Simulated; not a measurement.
Start of a relaxation of (Cu,Ag)2ZnSnSe4 alloy cell AgCuSnZnSe4 (kesterite start), prepared with a machine-learned potential:

```
CELL_PARAMETERS angstrom
      5.95151     0.00205     0.00000
      0.00205     5.94568     0.00000
      0.00000     0.00000    11.57944
ATOMIC_POSITIONS crystal
  Cu 0.00000 0.00000 0.00881
  Ag 0.50000 0.50000 0.49282
  Cu 0.00000 0.50000 0.24045
  Ag 0.50000 0.00000 0.75737
  Zn 0.50000 0.00000 0.24208
  Zn 0.00000 0.50000 0.75968
  Sn 0.00000 0.00000 0.49167
  Sn 0.50000 0.50000 0.00736
  Se 0.23247 0.75756 0.12845
  Se 0.76628 0.25779 0.62940
  Se 0.24358 0.25165 0.35419
  Se 0.77334 0.75190 0.88784
  Se 0.23372 0.74221 0.62940
  Se 0.76753 0.24244 0.12845
  Se 0.22666 0.24810 0.88784
  Se 0.75641 0.74835 0.35419
```

Computed with PBE (plane waves to 420 eV, PAW). Scalar-relativistic, without spin–orbit coupling. Its k-point mesh 4×4×2, Fermi–Dirac width 0.01 eV.

Held fixed: nothing of the cell; free forces relaxed under 0.03 eV/Å.

Question: What does it relax into, and how much energy is released?

Answer: The energy falls by 0.050 eV, and the end has space group P2, which the start had and the run cannot lower.

```
CELL_PARAMETERS angstrom
      5.93483    -0.00073     0.00000
     -0.00071     5.89908     0.00000
      0.00000     0.00000    11.66527
ATOMIC_POSITIONS crystal
  Cu 0.00000 0.00000 0.00832
  Ag 0.50000 0.50000 0.49314
  Cu 0.00000 0.50000 0.24267
  Ag 0.50000 0.00000 0.75517
  Zn 0.50000 0.00000 0.24625
  Zn 0.00000 0.50000 0.75572
  Sn 0.00000 0.00000 0.49514
  Sn 0.50000 0.50000 0.00413
  Se 0.23706 0.75803 0.13068
  Se 0.76161 0.25893 0.62874
  Se 0.24339 0.25192 0.35778
  Se 0.77306 0.75346 0.88253
  Se 0.23839 0.74107 0.62874
  Se 0.76294 0.24197 0.13068
  Se 0.22694 0.24654 0.88253
  Se 0.75661 0.74808 0.35778
```
